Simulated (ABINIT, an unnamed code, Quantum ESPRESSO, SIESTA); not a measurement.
## One structure in several programs: TaN (Fm-3m, 2 atoms in the cell)

Self-consistent single point.

```yaml
crystal:
  lattice:
    - [0.00000, 2.17528, 2.17528]
    - [2.17528, 0.00000, 2.17528]
    - [2.17528, 2.17528, 0.00000]
  atoms:
    - { symbol: Ta, position: [0.50000, 0.50000, 0.50000] }
    - { symbol: N, position: [0.00000, 0.00000, 0.00000] }
```

All programs got the same cell, k-point mesh and kind of occupations (in the unnamed code's words: kpoints.mp_grid.grid = 13 13 13; scf.occupations.method = gaussian; scf.occupations.width = 0.0147 Ry); potentials, basis and cutoffs are each program's usual ones.

| code | model | pressure (GPa) | k-points | cutoff |
|---|---|---|---|---|
| unnamed code | PBE, default PAW files | 16.07 | 84 | 30.9 Ry |
| SIESTA | GGA PBE, numerical atomic orbitals DZP, PseudoDojo PBE standard norm-conserving potentials (rewritten from UPF to PSML) | 22.29 | 1099 | grid 400 Ry |
| Quantum ESPRESSO | PBE, PseudoDojo standard norm-conserving (PBE) pseudopotentials | 16.18 | 84 | 85 Ry |
| ABINIT | PBE, norm-conserving pseudopotentials (PseudoDojo nc-sr-05 PBE standard) | 16.18 | 84 | 42 Ha |

The spread over the programs that give each value: pressure within 6.22 GPa.

The starting cell comes from a database of computed structures (which also holds hypothetical and non-ambient phases and stackings), without a prior relaxation at this level. Its lattice was rescaled by a random factor within 2.5 % of one. On the unnamed code's run: Spin-orbit coupling is off. Spin polarisation is off. In the base run, with a pressure of about 17 GPa the cell is away from its equilibrium volume at this level.

Problem. Why do the programs differ, and what cannot be compared?

Solution. Differences of this kind can come from the potentials, where these differ, and from what each basis and cutoff leave unconverged. The zero of total energies and Fermi levels follows the potentials and each program's conventions, so they are not compared here. SIESTA uses small atom-centred bases, whose incompleteness enters pressures, forces and empty levels differently from a plane-wave cutoff. The unnamed code's pressure is given at a fixed set of plane waves, as the other plane-wave codes print theirs; with its correction for the finite basis it is 16.58 GPa (the shift of 0.51 GPa shows how far the cutoff is from converged). The smearing width is the same in all four programs (0.0147 Ry is 0.2 eV), so it doesn't explain the differences. The programs reduce the same mesh by symmetry to different extents, which changes the work and not the result. In the pressure, SIESTA (by 6.11) lies more than 1 GPa from the median of the plane-wave programs.

Left out of this page: GPAW, Elk and FLEUR (not drawn, or without a comparable value).

The unnamed code is a quantum-chemistry and plane-wave program.

Keys are those of the unnamed code.
